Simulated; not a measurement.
```yaml
crystal:
  lattice:
    - [19.50000, 0.00000, 0.00000]
    - [0.00000, 18.50000, 0.00000]
    - [0.00000, 0.00000, 6.36884]
  atoms:
    - { symbol: B, position: [0.34308, 0.50000, 0.66937] }
    - { symbol: N, position: [0.34652, 0.50000, 0.91671] }
    - { symbol: B, position: [0.38232, 0.42966, 0.99944] }
    - { symbol: N, position: [0.38485, 0.43047, 0.24777] }
    - { symbol: B, position: [0.38232, 0.57034, 0.99944] }
    - { symbol: N, position: [0.38485, 0.56953, 0.24777] }
    - { symbol: B, position: [0.41995, 0.35959, 0.32997] }
    - { symbol: N, position: [0.42153, 0.36248, 0.57768] }
    - { symbol: B, position: [0.42102, 0.50000, 0.33639] }
    - { symbol: N, position: [0.42014, 0.50000, 0.58414] }
    - { symbol: B, position: [0.41995, 0.64041, 0.32997] }
    - { symbol: N, position: [0.42153, 0.63752, 0.57768] }
    - { symbol: B, position: [0.45915, 0.43117, 0.66866] }
    - { symbol: N, position: [0.45854, 0.43003, 0.91610] }
    - { symbol: B, position: [0.45915, 0.56883, 0.66866] }
    - { symbol: N, position: [0.45854, 0.56997, 0.91610] }
    - { symbol: B, position: [0.49633, 0.36028, 0.99944] }
    - { symbol: N, position: [0.49574, 0.36300, 0.24776] }
    - { symbol: B, position: [0.49686, 0.50000, 0.99903] }
    - { symbol: N, position: [0.49686, 0.50000, 0.25125] }
    - { symbol: B, position: [0.49633, 0.63972, 0.99944] }
    - { symbol: N, position: [0.49574, 0.63700, 0.24776] }
    - { symbol: B, position: [0.53477, 0.43078, 0.33639] }
    - { symbol: N, position: [0.53522, 0.42997, 0.58413] }
    - { symbol: B, position: [0.53477, 0.56922, 0.33639] }
    - { symbol: N, position: [0.53522, 0.57003, 0.58413] }
    - { symbol: B, position: [0.57375, 0.35963, 0.66937] }
    - { symbol: N, position: [0.57203, 0.36277, 0.91671] }
    - { symbol: B, position: [0.57226, 0.50000, 0.66865] }
    - { symbol: N, position: [0.57351, 0.50000, 0.91610] }
    - { symbol: B, position: [0.57375, 0.64037, 0.66937] }
    - { symbol: N, position: [0.57203, 0.63723, 0.91671] }
    - { symbol: B, position: [0.61192, 0.43062, 0.99945] }
    - { symbol: N, position: [0.60999, 0.43252, 0.24777] }
    - { symbol: B, position: [0.61192, 0.56938, 0.99945] }
    - { symbol: N, position: [0.60999, 0.56748, 0.24777] }
    - { symbol: B, position: [0.65068, 0.50000, 0.32998] }
    - { symbol: N, position: [0.64751, 0.50000, 0.57768] }
    - { symbol: H, position: [0.31138, 0.55354, 0.61024] }
    - { symbol: H, position: [0.31138, 0.44646, 0.61024] }
    - { symbol: H, position: [0.29643, 0.50000, 0.96474] }
    - { symbol: H, position: [0.35056, 0.37631, 0.94287] }
    - { symbol: H, position: [0.33542, 0.42952, 0.30265] }
    - { symbol: H, position: [0.35056, 0.62369, 0.94287] }
    - { symbol: H, position: [0.33542, 0.57048, 0.30265] }
    - { symbol: H, position: [0.39038, 0.30560, 0.27122] }
    - { symbol: H, position: [0.37262, 0.36154, 0.63722] }
    - { symbol: H, position: [0.44518, 0.31736, 0.63725] }
    - { symbol: H, position: [0.39038, 0.69440, 0.27122] }
    - { symbol: H, position: [0.44518, 0.68264, 0.63725] }
    - { symbol: H, position: [0.37262, 0.63846, 0.63722] }
    - { symbol: H, position: [0.46839, 0.30460, 0.94287] }
    - { symbol: H, position: [0.51967, 0.31740, 0.30266] }
    - { symbol: H, position: [0.46839, 0.69540, 0.94287] }
    - { symbol: H, position: [0.51967, 0.68260, 0.30266] }
    - { symbol: H, position: [0.54562, 0.30391, 0.61024] }
    - { symbol: H, position: [0.63360, 0.35746, 0.61025] }
    - { symbol: H, position: [0.59707, 0.31704, 0.96476] }
    - { symbol: H, position: [0.54562, 0.69609, 0.61024] }
    - { symbol: H, position: [0.63360, 0.64254, 0.61025] }
    - { symbol: H, position: [0.59707, 0.68296, 0.96476] }
    - { symbol: H, position: [0.67164, 0.42830, 0.94288] }
    - { symbol: H, position: [0.63548, 0.38787, 0.30266] }
    - { symbol: H, position: [0.67164, 0.57170, 0.94288] }
    - { symbol: H, position: [0.63548, 0.61213, 0.30266] }
    - { symbol: H, position: [0.70983, 0.50000, 0.27124] }
    - { symbol: H, position: [0.67274, 0.54416, 0.63725] }
    - { symbol: H, position: [0.67274, 0.45584, 0.63725] }
```

These are PBE (plane waves to 420 eV, PAW) values and carry that method's errors. Mesh 1×1×6. No spin polarisation. One-dimensional cell, images about 11 Å apart. An idealised model, cut from the bulk lattice. It keeps the symmetry and period of its start, so it need not be a minimum against all distortions.

**Question.** Tabulate the two highest filled and two lowest empty levels along the axis, from the valence top.

**Answer.** 
```csv
k (2π/c),v2 (eV),v1 (eV),c1 (eV),c2 (eV)
0.000,-0.01,0.00,5.00,–
0.042,-0.01,-0.01,5.00,–
0.083,-0.01,-0.01,5.01,–
0.125,-0.01,-0.01,5.03,–
0.167,-0.02,-0.02,–,–
0.208,-0.03,-0.02,–,–
0.250,-0.04,-0.04,–,–
0.292,-0.05,-0.05,–,–
0.333,-0.07,-0.07,–,–
0.375,-0.10,-0.10,–,–
0.417,-0.12,-0.12,–,–
0.458,-0.15,-0.14,–,–
0.500,-0.16,-0.13,–,–
```
A dash stands for levels within 1 eV of the vacuum level or above it.
